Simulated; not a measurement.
The parent structure is ZrSiO$_{4}$ (space group I4_1/amd, No. 141; a = 6.6163 Å, c = 5.9767 Å). Axes: x, y, z lie along a, b, c of the conventional cell.

Computed with PBEsol, scalar-relativistic without spin-orbit coupling.

Strains are applied to the cell and any free atomic positions relax; under biaxial strain the out-of-plane vector relaxes too.

One change was made to it. Results:

The volume per atom decreases by 0.08 Å³ to 10.82 Å³; the pressure (mean of the normal stresses, compression positive) goes from zero to 1.47 GPa; the energy increases by 0.9 meV/atom.

**Question.** Which change produced these results?
(A) isotropic strain −2.18 %
(B) biaxial strain −0.57 %, plane normal [001], relaxed out of plane
(C) biaxial strain −3.21 %, plane normal [001], relaxed out of plane

**Answer.** B, biaxial strain −0.57 %, plane normal [001], relaxed out of plane. For comparison, the energy relative to the base in the other runs: biaxial strain −3.21 %, plane normal [001], relaxed out of plane gives +29 meV/atom; isotropic strain −2.18 % gives +35 meV/atom.

No phonon test of stability was made.
